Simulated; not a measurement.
Start from Ta in the bcc (W type) structure (space group Im-3m, No. 229; a = 3.305 Å).

The other end (x = 1) is V in the bcc (W type) structure (space group Im-3m, No. 229): 13.27 Å³/atom, gap zero.

Computed with r2SCAN (PAW, no SOC).

For the base:

The magnetic state is not spin-polarised and the shortest interatomic distance is 2.862 Å.

One thing is altered: V replaces 25.0 % of the Ta, ordered in a cell of 4 atoms (starting symmetry P4/mmm) and fully relaxed.

Starting cell:

```
CELL_PARAMETERS angstrom
      0.00000    -3.23024     0.00000
      0.00000     0.00000    -3.23024
      6.46048     0.00000     0.00000
ATOMIC_POSITIONS crystal
  Ta 0.00000 0.00000 0.00000
  Ta 0.50000 0.50000 0.75000
  V  0.00000 0.00000 0.50000
  Ta 0.50000 0.50000 0.25000
```

Q: What does the calculation give for the magnetic state, shortest interatomic distance and mixing energy after the change?

A: The magnetic state becomes ferromagnetic (base: not spin-polarised); the shortest interatomic distance falls by 0.098 Å (2.862 Å → 2.764 Å); the mixing energy amounts to +0.02 eV/atom (to 0.01 eV only: unlike meshes or grids).

Real Ta–V alloys are paramagnetic metals: the ferromagnetism here, with a moment of about 1.1 μB on V, is a result of r2SCAN, which tends to overstate moments in metals. Other magnetic orders were not ruled out. These are small ordered cells, not random alloys; other orderings at the same x differ. Whether these cells are dynamically stable was not tested. Seeded moments were not kept for Ta → V. Spin-polarised in the final run: Ta3V; the other runs are not.
